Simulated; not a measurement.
A run: Mg2Si; r2SCAN, no SOC.

Input:

Input:
```yaml
crystal:
  lattice:
    - [0, 3.1689446199, 3.1689446199]
    - [3.1689446199, 0, 3.1689446199]
    - [3.1689446199, 3.1689446199, 0]
  atoms:
    - { symbol: Si, position: [0, 0, 0] }
    - { symbol: Mg, position: [0.25, 0.25, 0.25] }
    - { symbol: Mg, position: [0.75, 0.75, 0.75] }
basis: { ecutwfc: 500, ecutrho_ratio: 4, xc_grid: 4, fft_grid_basis: typed }
kpoints: { mp_grid: { grid: [9, 9, 9] } }
hamiltonian:
  xc: r2scan
  dispersion: none
  pseudopotentials: { kind: paw }
scf: { occupations: { method: fermi_dirac, width: 0.05 }, convergence: { dr2_threshold: 0.0000000003 } }
output: { forces: true, stress: true }
```

Output (explanatory and most iteration lines left out):

```
Pseudopotential: Si, paw, valence charge 4
Pseudopotential: Mg, paw, valence charge 10
Crystal: 3 atoms, lattice volume = 63.646 Å³
Basis set: ecut = 500 eV, 1639 PW (Γ), exchange–correlation on 144×144×144 points (64 copies of the dense FFT grid, shifted against one another)
Bands: 16, of which v1, the nominal top of the filled ones, is band 12 counted from 1 (11 counted from 0)
Symmetry: 48 space group operations
Space group: Fm-3m (ITA 225), of the structure as read, at distance tolerance 4.0e-5 Å
k-points: 35 of 729
Functional: x = r2scan, c = r2scan; τ floored in thin density (d = 2e-4 eV/Å³)
SCF iter   1: F=—  HF=-4492.468635 eV  |F-HF|=—  |Δ(HF+E_count)|=         —  Δρ=6.88e-3  dr2=2.44e-2  dr2_τ=5.00e-3  ethr=1.77e-3  ⟨swp⟩=5.7  Hψ=3130  notcnv=0
SCF iter   2: F=—  HF=-4492.489512 eV  |F-HF|=—  |Δ(HF+E_count)|=   2.09e-2  Δρ=2.00e-3  dr2=1.59e-3  dr2_τ=6.68e-5  ethr=1.02e-4  ⟨swp⟩=2.3  Hψ=1379  notcnv=0
SCF 1 converged in 7 iterations: F = -4492.489687 eV  dr2 = 3.04e-12
SCF converged after 7 iterations
Free energy (F): -4492.489687 eV
Internal energy: -4492.489622 eV  (E = F + TS)
E sigma→0 (E₀):  -4492.489655 eV
Entropy (-TS):   -0.000065 eV (-0.022 meV/atom)
Fermi energy:    6.122666 eV
--- Forces (eV/Å), atoms counted from 1 ---
  atom   1  Si    -0.00000000     0.00000000    -0.00000000
  atom   2  Mg     0.00000000     0.00000000     0.00000000
  atom   3  Mg    -0.00000000    -0.00000000    -0.00000000
--- Stress (GPa, compression-positive) ---
        0.003903       0.000000      -0.000000
       -0.000000       0.003903      -0.000000
        0.000000       0.000000       0.003903
  P = ⅓ Tr σ = 0.0039 GPa (0.039 kbar)
```

No phonon test of stability was made. The cell is Mg2Si (space group Fm-3m, No. 225).
